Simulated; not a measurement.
## How the band gap of SnGeSiC (model structure, R3m, No. 160, 4 atoms in the cell) moves with the method

No measured value is used here.

```tsv
level (code)	value (eV)
LDA	0.00
PBE+SOC	0.03
PBEsol+SOC	0.01
r²SCAN+SOC	0.09
HSE06+SOC	0.05 (indirect)
PBE0	0.55
```

Computed values are for a static lattice. Levels without +SOC have no spin–orbit coupling; where heavier elements are present it shifts gaps, mostly down, and can invert bands. A gap of zero means that the bands touch or overlap; how far they overlap is not shown.  Values are at the PBEsol cell. Gaps are read on the k mesh (8×8×8 for HSE06 and PBE0, 10×10×10 for the others). Between its points the bands can come closer or overlap, so the gaps below 0.1 eV don't settle whether the crystal is a semimetal at that level, nor how those levels rank. Cutoffs differ between the levels. The program's density-functional and Hartree–Fock values are scalar-relativistic unless marked +SOC, with PAW data made under PBE.

A model structure was made by putting elements into a prototype or built by hand; it is no filed structure, need not be a known phase, and can be a saddle point held by its symmetry.

The program is an electronic-structure code.
